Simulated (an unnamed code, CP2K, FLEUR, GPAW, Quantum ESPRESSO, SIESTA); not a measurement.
**a sheet of Te2Pt (3 atoms in the cell) computed with different codes at matched settings**

Self-consistent single point.

```
CELL_PARAMETERS angstrom
      4.01356     0.00000     0.00000
     -2.00678     3.47585     0.00000
      0.00000     0.00000    17.26327
ATOMIC_POSITIONS crystal
  Pt 0.00000 0.00000 0.50000
  Te 0.33333 0.66667 0.59452
  Te 0.66667 0.33333 0.40548
```

All programs got the same cell, k-point mesh and kind of occupations (in the unnamed code's words: kpoints.mp_grid.grid = 8 8 1; scf.occupations.method = fermi_dirac; scf.occupations.width = 0.1 eV); potentials, basis and cutoffs are each program's usual ones.

```csv
code,model,largest force (eV/Å),k-points,cutoff
GPAW,"PBE, GPAW PAW datasets PBE (gpaw-data 1.0.1)",1.846,10,550 eV
SIESTA,"GGA PBE, numerical atomic orbitals DZP, PseudoDojo PBE standard norm-conserving potentials (rewritten from UPF to PSML)",1.660,37,grid 300 Ry
Quantum ESPRESSO,"PBE, GBRV 1.5 ultrasoft (PBE) pseudopotentials",1.731,10,40 Ry
CP2K,"PBE, GPW, DZVP-MOLOPT-SR-GTH basis, GTH-PBE potentials (GTH_POTENTIALS)",1.678,34,grid 500 Ry
unnamed code,"PBE, default PAW files",1.817,10,420 eV
```

The largest force lies between 1.660 eV/Å (SIESTA) and 1.846 eV/Å (GPAW).

The starting cell was generated: these elements placed on a structure prototype, without a prior relaxation; it need not be a known phase or ordering of this composition. On the unnamed code's run: Spin-orbit coupling is off. Spin polarisation is off. In the base run, forces exceed 1 eV/Å.

Question: Why do the programs differ, and what cannot be compared?

Answer: Differences of this kind can come from the potentials, where these differ, and from what each basis and cutoff leave unconverged. The valence holds different numbers of electrons (GPAW 28, SIESTA 50, Quantum ESPRESSO 28, CP2K 30, the unnamed code 50). The zero of total energies and Fermi levels follows the potentials and each program's conventions, so they are not compared here. SIESTA and CP2K use small atom-centred bases, whose incompleteness enters pressures, forces and empty levels differently from a plane-wave cutoff. The programs reduce the same mesh by symmetry to different extents, which changes the work and not the result.

Left out of this page: ABINIT (with a known weakness of the program); Elk (not drawn, or without a comparable value).

Keys are those of the unnamed code.
